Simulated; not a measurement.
The parent structure is Te (space group P3_121, No. 152; a = 4.624 Å, c = 5.904 Å; made of chains).

Method: r2SCAN (plane waves to 500 eV, PAW, no spin-orbit coupling), earlier PAW set.

One change was made to it. Results:

```
quantity                             base       after
-----------------------------  ----------  ----------
shortest interatomic distance     2.827 Å     2.681 Å
band gap                          0.54 eV        zero
density                        5.82 g/cm³  6.26 g/cm³
```

**Question.** Name the change that was made.
A. Te → Ge
B. Te → Pt
C. Te → Ir

**Answer.** A, Te → Ge. For comparison, the shortest interatomic distance in the other runs: Te → Ir gives 2.551 Å; Te → Pt gives 2.603 Å.

With Te present, leaving out spin-orbit coupling can change the band edges. No phonon test of stability was made. As relaxed here, Ge, Ir and Pt are hypothetical phases, not in the database extracts checked. All final runs are without spin polarisation. Ge (to Pm-3m), Ir (to Pm-3m) and Pt (to Pm-3m) changed shape or symmetry markedly on relaxing and may have left the parent's structure type. No dispersion term is included, though the crystal is made of layers, chains or molecules, so its spacings can come out too wide.

The program is a code for electronic structure.
